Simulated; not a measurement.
Amorphous Ti20O38

A CHGNet melt-quench gave the starting glass, which DFT then relaxed. O atoms were pushed apart under 1.9 Å during the dynamics, to hinder bonds among them. The hot cell started wider than the set density and was brought back towards it in steps. It is the lowest in DFT energy of 2 quenches. It is a model cell: composition and starting density were chosen by hand, and all elements were melted together. No dispersion term was used.

Calculation: PBE, scalar-relativistic without spin-orbit coupling (plane waves to 420 eV, PAW). Geometry, pressure, stress and energy are those of the PBE run. Its sampling: a 2×2×2 Γ-centred mesh; Fermi-Dirac width 0.01 eV; collinear spin, started from moments on atoms (at the end a net moment of 0.0 μB, with unpaired spins of both signs, a broken-symmetry state; no other order was tried). The usual formal charges leave 4 electrons over, so the level spacing at the Fermi energy parts defect or band states and needn't be the band gap. In the spin-polarised cell the level spacing at the Fermi energy can part levels of unlike spin. The spare electrons fill defect levels or the bottom of the conduction band, and the levels at the Fermi energy are partly filled.

| Quantity | Result |
|---|---|
| Number of atoms in the cell | 58 |
| Density (volume relaxed, without dispersion) | 3.31 g/cm³ |
| Volume per atom | 13.53 Å³ |
| Pressure on a 2×2×2 Γ-centred mesh | 0.5 kbar |
| Largest force and stress component on that mesh (the relaxation ran on the zone centre alone) | 0.21 eV/Å and 0.2 GPa |
| Energy relative to anatase TiO2 + Ti2O3 (R-3c) (lowest mix at this level among the phases computed, not always the ambient ones) | 0.138 eV/atom |
| Level spacing at the Fermi energy on a 2×2×2 Γ-centred mesh (PBE) | within the smearing (under twice its width) |
| Net moment | 0.00 μB (unpaired spins of both signs, a broken-symmetry state) |

Bonds are counted up to Ti-Ti 3.12 Å, Ti-O 2.50 Å, O-O 1.58 Å. Two cations that share two anions don't count as bonded, nor two that share one unless they lie closer than Ti-Ti 3.04 Å.

Mean coordination of Ti by anions: 4.90 (5 with 4, 12 with 5, 3 with 6)
Mean coordination of O: 2.58 (16 with 2, 22 with 3)
Mean Ti-O bond: 1.941 Å (spread 0.131 Å, 98 counted)
Bond angle at Ti: mean 106.2°, spread 24.3°

Its density started from a set value of 3.25 g/cm³. Cooling (nominally 480 K/ps over its main leg) ran many orders faster than in experiment, which tends to leave more defects and strain. A cell of this size samples the disorder only roughly. Volume and shape were free in the relaxation. On a 2×2×2 Γ-centred mesh force components of up to 0.21 eV/Å stay, since the relaxation ran on the zone centre alone.
